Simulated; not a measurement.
Consider a periodic stack without vacuum, MnP-type NiSi (0 1 0) on tetragonal PbTiO3 (0 0 1) (film strained to the substrate, started from cuts of the bulks and a machine-learned relaxation; slabs Pb6Ti6O18 and Ni12Si12, which can lie off the formulas): substrate slab Pb6Ti6O18, film Ni12Si12, surface cells [[-1, 1], [-1, -1]] and [[0, 1], [-1, 0]], film strained by -3.4 and +4.9 %, outermost planes Pb/O and NiSi/NiSi as cut, which need not be the usual terminations and can put a slab off its formula. Its start:

```xyz
54
Lattice="5.4291 0.0000 0.0396 0.0000 5.4291 -0.0700 1.3209 -1.9188 25.5882" Properties=species:S:1:pos:R:3 pbc="T T T"
Pb     3.7563     3.1979     0.7894
Pb     6.6097     0.3938     0.6480
Ti     2.7769    -0.1779     4.0373
Ti     5.4928     2.5461     4.0277
O      2.8187    -0.3267     2.2910
O      5.4753     2.5094     2.2876
O      4.1146     1.2138     4.5680
O      1.4078     3.9301     4.5255
O      1.4160     1.2099     4.5201
O      4.1279     3.9332     4.5653
Pb     2.7574     2.5823     6.1331
Pb     5.4610    -0.1262     6.1883
Ti     2.7112    -0.0184     8.8818
Ti     5.4503     2.6968     8.8654
O      2.7491    -0.0574     7.1369
O      5.4430     2.6588     7.1196
O      4.0698     1.3644     9.4172
O      1.3629     4.0687     9.3275
O      1.3602     1.3542     9.3637
O      4.0821     4.0780     9.3804
Pb     2.7470     2.7318    10.9822
Pb     5.3845     0.0186    11.0362
Ti     2.6162     0.1749    13.6326
Ti     5.4681     2.8887    13.6192
O      2.9260     0.0792    11.9035
O      5.1868     2.7846    11.8857
O      4.2878     1.2492    14.3433
O      1.0641     4.4853    13.7176
O      1.5873     1.7698    13.7629
O      3.7830     3.9634    14.3031
Ni     0.9656    -0.8252    15.9709
Ni     1.6356     1.8947    15.9426
Ni     3.6534     2.0834    17.5579
Ni     4.3428    -0.6314    17.5986
Si     3.1381     3.7129    15.8588
Si     4.9001     0.9969    15.9103
Si     5.8158     3.0386    17.5159
Si     2.1832     0.3218    17.5206
Ni     6.3338    -0.7086    19.2610
Ni     1.6219     1.9979    19.1906
Ni     3.6185     2.1684    20.8434
Ni     4.2873    -0.5351    20.8533
Si     3.0495     3.7941    19.1463
Si     4.8958     1.0864    19.1957
Si     5.7237     3.0902    20.7998
Si     2.1708     0.3771    20.8288
Ni     6.2701    -0.6620    22.4838
Ni     1.5628     2.0802    22.3921
Ni     3.5444     2.2707    24.0529
Ni     4.2366    -0.4611    24.1461
Si     2.9932    -1.5430    22.5542
Si     4.8687     1.1418    22.5668
Si     5.6888     3.1705    24.0572
Si     2.1106     0.4846    24.0326
```

The start was prepared with a machine-learned potential, and the result is one local minimum, with the in-plane cell held and forces under 0.04 eV/Å; the film can end far from its bulk form.

All values below come from PBE (plane waves to 420 eV, PAW). Spin–orbit coupling is left out; the runs are not spin-polarised. PBE stretches tetragonal PbTiO3 far too much along its polar axis: the substrate was cut with a period of 4.78 Å along c, well above the measured one, which lengthens the stack. Its k-point mesh 5×5×1, Fermi–Dirac width 0.05 eV.

Question: Predict the relaxed interface.

Answer: 
- period: 25.52 Å
- heights between the nearest atoms of the two slabs at the two interfaces: 1.54 and 2.11 Å
- Ni–Pb contacts across the interfaces within 1.22 times the sum of covalent radii: 4, mean 3.03 Å
- Ni–Ti contacts across the interfaces within 1.22 times the sum of covalent radii: 4, mean 2.99 Å
- Pb–Si contacts across the interfaces within 1.22 times the sum of covalent radii: 3, mean 3.04 Å
- Si–Ti contacts across the interfaces within 1.22 times the sum of covalent radii: 2, mean 3.03 Å

These are only the contacts of Pb and Ti with the film. Oxygen is not counted here, though in the start the outermost O atoms already sit at bonding distance from Si and Ni.
